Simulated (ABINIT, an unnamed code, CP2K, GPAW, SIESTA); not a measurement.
**SnTe (Fm-3m, 2 atoms in the cell) computed with different codes at matched settings**

Band-structure calculation.

```
SnTe
1.0
    0.00000     3.09364     3.09364
    3.09364     0.00000     3.09364
    3.09364     3.09364     0.00000
Sn Te
1 1
Direct
  0.00000   0.00000   0.00000
  0.50000   0.50000   0.50000
```

Shared settings, as the unnamed code writes them: kpoints.mp_grid.grid = 5 5 5; scf.occupations.method = fermi_dirac; scf.occupations.width = 0.01 eV. Potentials and cutoffs stand in the table.

```json
[
 {"code": "GPAW", "model": "PBE, GPAW PAW datasets PBE (gpaw-data 1.0.1)", "gap along the path (eV)": "0.23", "smallest direct gap (eV)": "0.28", "cutoff": "600 eV"},
 {"code": "SIESTA", "model": "GGA PBE, numerical atomic orbitals DZP, PseudoDojo PBE standard norm-conserving potentials (rewritten from UPF to PSML)", "gap along the path (eV)": "0.14", "smallest direct gap (eV)": "0.17", "cutoff": "grid 300 Ry"},
 {"code": "CP2K", "model": "PBE, GPW, DZVP-MOLOPT-SR-GTH basis, GTH-PBE potentials (GTH_POTENTIALS)", "gap along the path (eV)": "0.13", "smallest direct gap (eV)": "0.21", "cutoff": "grid 400 Ry"},
 {"code": "ABINIT", "model": "PBE, norm-conserving pseudopotentials (PseudoDojo nc-sr-05 PBE standard)", "gap along the path (eV)": "0.16", "smallest direct gap (eV)": "0.26", "cutoff": "1116 eV"},
 {"code": "unnamed code", "model": "PBE, default PAW files", "gap along the path (eV)": "0.16", "smallest direct gap (eV)": "0.27", "cutoff": "420 eV"}
]
```

Spin-orbit coupling is off in all runs, though it changes the band edges of SnTe noticeably, so these gaps are not to be set against measured ones.

The spread over the programs that give each value: gap along the path within 0.10 eV; smallest direct gap within 0.11 eV. The codes did not sample the path at the same points (GPAW spread 40 points over all of it), and a coarse path can miss the band edges of so narrow a gap, so part of the spread may come from the sampling.

SIESTA and CP2K use small atom-centred bases, whose incompleteness enters pressures, forces and empty levels differently from a plane-wave cutoff.

The starting cell has typed, rounded lattice constants, without a prior relaxation at this level. Its lattice was rescaled by a random factor within 2.5 % of one.

Left out of this page: Quantum ESPRESSO, Elk and FLEUR (not drawn, or without a comparable value).

Keys are those of the unnamed code.
